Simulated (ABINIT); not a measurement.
# Input and output of a self-consistent single point for Rb3Ba (I4/mmm, 4 atoms in the cell) (ABINIT)

Level of theory: PBEsol, norm-conserving pseudopotentials (PseudoDojo nc-sr-04 PBEsol standard) (plane waves; ABINIT).

Input as run:

```
# Rb3Ba, PseudoDojo nc-sr-04 PBEsol standard
pp_dirpath "./"
pseudos "Rb.upf, Ba.upf"
acell 3*1.0 Angstrom
rprim
        -3.3825860000    3.3825860000    7.3956750000
         3.3825860000   -3.3825860000    7.3956750000
         3.3825860000    3.3825860000   -7.3956750000
natom 4
ntypat 2
znucl 37 56
typat 1 1 1 2
xred
         0.7500000000    0.2500000000    0.5000000000
         0.2500000000    0.7500000000    0.5000000000
         0.5000000000    0.5000000000    0.0000000000
         0.0000000000    0.0000000000    0.0000000000
ecut 28
occopt 3
tsmear 0.1 eV
nband 25
kptopt 1
ngkpt 5 5 5
nshiftk 1
shiftk 0 0 0
nstep 80
tolvrs 1.0e-11
prtwf 0
prtden 0
enunit 2
```

Output (repeated stretches shortened):

```
 Symmetries : space group I4/m m m (#139); Bravais tI (body-center tetrag.)

 -outvars: echo values of preprocessed input variables --------
            acell      1.8897261329E+00  1.8897261329E+00  1.8897261329E+00 Bohr
             ecut      2.80000000E+01 Hartree
           enunit           2
              ixc     -116133
         kptrlatt        5    0    0      0    5    0      0    0    5
          kptrlen      6.39216116E+01
            natom           4
            nband          25
            ngfft          80      80      80
             nkpt          18
            nstep          80
             nsym          16
           ntypat           2
           occopt           3
            rprim     -3.3825860000E+00  3.3825860000E+00  7.3956750000E+00
                       3.3825860000E+00 -3.3825860000E+00  7.3956750000E+00
                       3.3825860000E+00  3.3825860000E+00 -7.3956750000E+00
          spgroup         139
           tolvrs      1.00000000E-11
           tsmear      3.67493254E-03 Hartree
            typat      1  1  1  2
             xred      7.5000000000E-01  2.5000000000E-01  5.0000000000E-01
                       2.5000000000E-01  7.5000000000E-01  5.0000000000E-01
                       5.0000000000E-01  5.0000000000E-01  0.0000000000E+00
                       0.0000000000E+00  0.0000000000E+00  0.0000000000E+00
            znucl       37.00000   56.00000

== DATASET  1 ==================================================================

 Real(R)+Recip(G) space primitive vectors, cartesian coordinates (Bohr,Bohr^-1):
 R(1)= -6.3921612  6.3921612 13.9758003  G(1)=  0.0000000  0.0782208  0.0357761
 R(2)=  6.3921612 -6.3921612 13.9758003  G(2)=  0.0782208  0.0000000  0.0357761
 R(3)=  6.3921612  6.3921612-13.9758003  G(3)=  0.0782208  0.0782208  0.0000000
 Unit cell volume ucvol=  2.2841894E+03 bohr^3
 Angles (23,13,12)=  1.34831898E+02  1.34831898E+02  6.57915045E+01 degrees

 getcut: wavevector=  0.0000  0.0000  0.0000  ngfft=  80  80  80
         ecut(hartree)=     28.000   => boxcut(ratio)=   2.01790

12 -116133 2 -1 2280                          pspcod,pspxc,lmax,lloc,mmax
     nproj     2     2     2     0

12 -116133 3 -1 1938                          pspcod,pspxc,lmax,lloc,mmax
     nproj     2     2     2     2

   4.66252998E+03                                ecore*ucvol(ha*bohr**3)

_setup2: Arith. and geom. avg. npw (full set) are   16163.608   16163.601

--- !BeginCycle
solver: {iscf: 7, nstep: 80, nline: 4, wfoptalg: 0, }
tolerances: {tolvrs: 1.00E-11, }
...

     iter   Etot(hartree)      deltaE(h)  residm     vres2
 ETOT  1  -109.08612556878    -1.091E+02 2.008E-02 2.812E+01
 ETOT  2  -109.11535010206    -2.922E-02 4.645E-03 1.190E+01
 ETOT  3  -109.11574670072    -3.966E-04 1.421E-03 7.333E-01
 ETOT  4  -109.11577574732    -2.905E-05 7.784E-04 1.806E-01
 ETOT  5  -109.11578377646    -8.029E-06 1.999E-04 3.666E-03
 ETOT  6  -109.11578436997    -5.935E-07 1.643E-04 5.048E-04
   [... 18 lines left out ...]
 ETOT 25  -109.11578457128    -6.651E-12 6.264E-06 7.832E-09
 ETOT 26  -109.11578457128    -1.421E-14 5.659E-06 1.732E-09
 ETOT 27  -109.11578457129    -6.906E-12 4.791E-06 2.542E-09
 ETOT 28  -109.11578457128     5.571E-12 4.327E-06 5.126E-10
 ETOT 29  -109.11578457128     4.619E-12 3.641E-06 1.067E-12

 At SCF step   29       vres2   =  1.07E-12 < tolvrs=  1.00E-11 =>converged.

 Cartesian components of stress tensor (hartree/bohr^3)
  sigma(1 1)=  8.87328010E-06  sigma(3 2)=  0.00000000E+00
  sigma(2 2)=  8.87328010E-06  sigma(3 1)=  0.00000000E+00
  sigma(3 3)=  1.04245752E-05  sigma(2 1)=  0.00000000E+00

 ----iterations are completed or convergence reached----

 reduced coordinates (array xred) for    4 atoms
       0.750000000000      0.250000000000      0.500000000000
       0.250000000000      0.750000000000      0.500000000000
       0.500000000000      0.500000000000      0.000000000000
       0.000000000000      0.000000000000      0.000000000000
 cartesian forces (eV/Angstrom) at end:
    1     -0.00000000000000     0.00000000000000    -0.00000000000000
    2      0.00000000000000     0.00000000000000    -0.00000000000000
    3     -0.00000000000000    -0.00000000000000     0.00000000000000
    4     -0.00000000000000    -0.00000000000000     0.00000000000000
 frms,max,avg= 8.3430945E-28 1.9924555E-27   0.000E+00  0.000E+00  0.000E+00 e/A
 length scales=  1.889726132886  1.889726132886  1.889726132886 bohr
              =  1.000000000000  1.000000000000  1.000000000000 angstroms
 Fermi (or HOMO) energy (hartree) =   0.03924   Average Vxc (hartree)=  -0.22201
 Eigenvalues (hartree) for nkpt=  18  k points:
 kpt#   1, nband= 25, wtk=  0.00800, kpt=  0.0000  0.0000  0.0000 (reduced coord)
  -1.06453   -1.01008   -1.00988   -1.00734   -0.51654   -0.51622   -0.51622   -0.42721
  -0.42721   -0.42602   -0.42466   -0.42448   -0.42448   -0.42272   -0.42272   -0.42250
  -0.04117    0.03941    0.04971    0.06930    0.06930    0.07218    0.07588    0.08711
   0.09913
      occupation numbers for kpt#   1
   2.00000    2.00000    2.00000    2.00000    2.00000    2.00000    2.00000    2.00000
   2.00000    2.00000    2.00000    2.00000    2.00000    2.00000    2.00000    2.00000
   2.00000    0.97709    0.10940    0.00056    0.00056    0.00026    0.00009    0.00000
   0.00000
 prteigrs : prtvol=0 or 1, do not print more k-points.

 Fermi (or HOMO) energy (eV) =   1.06770   Average Vxc (eV)=  -6.04108
 Eigenvalues (   eV  ) for nkpt=  18  k points:
 kpt#   1, nband= 25, wtk=  0.00800, kpt=  0.0000  0.0000  0.0000 (reduced coord)
 -28.96742  -27.48571  -27.48014  -27.41104  -14.05579  -14.04718  -14.04718  -11.62493
 -11.62493  -11.59271  -11.55559  -11.55075  -11.55075  -11.50285  -11.50285  -11.49670
  -1.12041    1.07228    1.35266    1.88582    1.88582    1.96406    2.06468    2.37026
   2.69757
 prteigrs : prtvol=0 or 1, do not print more k-points.

--- !EnergyTerms
comment             : Components of total free energy in Hartree
kinetic             :  2.80083954693602E+01
hartree             :  2.58908465255941E+01
xc                  : -2.73030891551488E+01
Ewald energy        : -5.96276670965744E+01
psp_core            :  2.04121864675100E+00
local_psp           : -7.86363249536239E+01
non_local_psp       :  5.17175238672005E-01
internal            : -1.09109445324970E+02
'-kT*entropy'       : -6.33924630895450E-03
total_energy        : -1.09115784571279E+02
total_energy_eV     : -2.96919149915413E+03
band_energy         : -1.88618016986776E+01
...

-Cartesian components of stress tensor (GPa)         [Pressure= -2.7627E-01 GPa]
- sigma(1 1)=  2.61060870E-01  sigma(3 2)=  0.00000000E+00
- sigma(2 2)=  2.61060870E-01  sigma(3 1)=  0.00000000E+00
- sigma(3 3)=  3.06701539E-01  sigma(2 1)=  0.00000000E+00

 Calculation completed.
```

The run converged in 29 iterations.

The starting cell comes from a database of computed structures (which also holds hypothetical and non-ambient phases and stackings), without a prior relaxation at this level. Its lattice was rescaled by a random factor within 2.5 % of one.

Cost on one core of a shared machine: roughly 9 min.
